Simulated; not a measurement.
# Response to strain in ZnGeP2

Consider ZnGeP₂ in the chalcopyrite structure (space group I-42d, No. 122; a = 5.424 Å, c = 10.710 Å). Axes: x, y, z lie along a, b, c of the conventional cell.

Strains are applied to the cell and any free atomic positions relax; under biaxial strain the out-of-plane vector relaxes too.

Level of theory: PBEsol, spin-orbit coupling left out.

| biaxial strain, plane normal [001], relaxed out of plane (%) | out-of-plane strain (%) |
|---|---|
| -3 | 2.72 |
| -2.25 | ? |
| -1.5 | 1.37 |
| -0.75 | 0.69 |
| 0 | 0.00 |

Question: Fit ε⊥ = −νε + γε² (strains in %) to the rows shown and predict the withheld row.

Answer: Least squares on the printed values gives ν = 0.92 (the biaxial Poisson response) and γ = -0.005 (largest residual 0.00 %); this predicts 2.05 %, and the run gives 2.05 %, in agreement.

No phonon test of stability was made.
